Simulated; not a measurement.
Adsorption energy and surface dipole of F on the 1x1 (001) surface of tetragonal WSi2 (cut with top plane Si), one in a 2x2 cell, started at the site 'top Si', worked from the runs' numbers; total energies count from the potentials' own zero.

Method: RPBE, at the PBE geometry (plane waves to 420 eV, PAW).

Slab: 25 atoms, 6.4 Å thick at the start under the adsorbate (thin: gaps and levels are the slab's own); k 5x5x1, smearing 0.1 eV, dipole-corrected; single point; on the structure that PBE left under its start's symmetry; no spin, no spin-orbit, no U, no dispersion correction. At the end it is bonded to Si. In PBE it is, or lies within 0.03 eV of, the lowest of the starts that converged; the order may differ at this level.

```json
[
 {"quantity": "slab with the adsorbate", "value": "-94210.272 eV"},
 {"quantity": "clean slab, same cell and mesh", "value": "-93398.249 eV"},
 {"quantity": "reference, ½ F2(g)", "value": "-807.793 eV"},
 {"quantity": "area of the cell", "value": "41.71 Å²"},
 {"quantity": "change of the step from the bottom to the top vacuum level", "value": "0.564 eV"}
]
```

Question: What is the adsorption energy against this reference?

Answer: E(slab + adsorbate) − E(slab) − E(reference) = -4.23 eV, so in this state the adsorbate is more stable than in the reference, at a coverage of 2.40 a nm².

Question: What dipole does adsorption add to the slab along the outward normal (Helmholtz relation, ε₀ = 0.005526 e/(V·Å))?

Answer: p = −ε₀·A·ΔV = -0.130 e·Å = -0.62 D; its negative end points to the vacuum, which raises the vacuum level.
